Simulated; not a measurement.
Worked sum: surface energy of the Cu(100) slab, the mean of its two faces

This concerns the surface energy of the Cu(100) slab, the mean of its two faces. Reaction: 7 Cu (fcc) → cell A.

A: a slab of Cu (fcc, Fm-3m) cut along (100), 7 atoms, square cell of 2.57 Å (6.6 Å²), symmetry P4/mmm, 10.8 Å thick under 16 Å of vacuum, in-plane vectors held at the crystal's; planes from bottom to top: Cu × 7; all atoms within 0.5 Å of the crystal's sites, so no reconstruction; spin state with PBE: run without spin.

Method: PAW, neutral cells at 0 K with nuclei at rest, on structures from PBE. The program runs with its default PAW set. Other levels take these structures. The lattices are those relaxed with PBE, so at other levels the solids can be strained, which adds to the spread. A dispersion term (D3(BJ), or D4 for r2SCAN) was computed beside these levels and is taken off wherever the name lacks it.

Total energies of the cells in eV, at zero smearing width. They compare only within one column; the weights balance every element.

| cell | atoms | weight | PBE | PBE+D3(BJ) |
|---|---|---|---|---|
| A: Cu(100) slab | 7 | +1 | -46374.99995 | -46378.32432 |
| Cu (fcc) | 1 | −7 | -6625.17438 | -6625.75010 |

PBE: (-46374.99995) − 7 × (-6625.17438) = 1.2207 eV; dividing by 2 × 6.588 Å² and converting at 16.022 J/m² per eV/Å² gives 1.48 J/m².

PBE+D3(BJ): (-46378.32432) − 7 × (-6625.75010) = 1.9264 eV; dividing by 2 × 6.588 Å² and converting at 16.022 J/m² per eV/Å² gives 2.34 J/m².
